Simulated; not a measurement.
Consider Mg in the hcp (Mg type) structure (space group P6_3/mmc, No. 194; a = 3.175 Å, c = 5.163 Å; relaxed with 0.1 eV smearing). Axes: x lies along a and z along c of the hexagonal cell.

Calculations: unnamed code, PBEsol, PAW, cutoff 420 eV, scalar-relativistic without spin-orbit coupling.

Base values:

| Property | Result |
|---|---|
| Shortest interatomic distance | 5.983 bohr |
| Pressure | 0.0 GPa |

Now apply this change: strain tensor (xx, yy, zz, yz, xz, xy) = (−0.39, −0.20, −0.94, +0.23, +0.79, +0.31) %; the atoms keep their fractional coordinates in the strained cell (the forces left on them are about 0.006 eV/Å).

Task: What does the calculation give for the shortest interatomic distance, energy relative to the base and pressure after the change?

Result: The shortest interatomic distance drops by 0.084 bohr to 5.899 bohr; the energy goes up by 1.2 meV/atom; the pressure (mean of the normal stresses, compression positive) goes from zero to 0.6 GPa.

Whether these cells are dynamically stable was not tested.
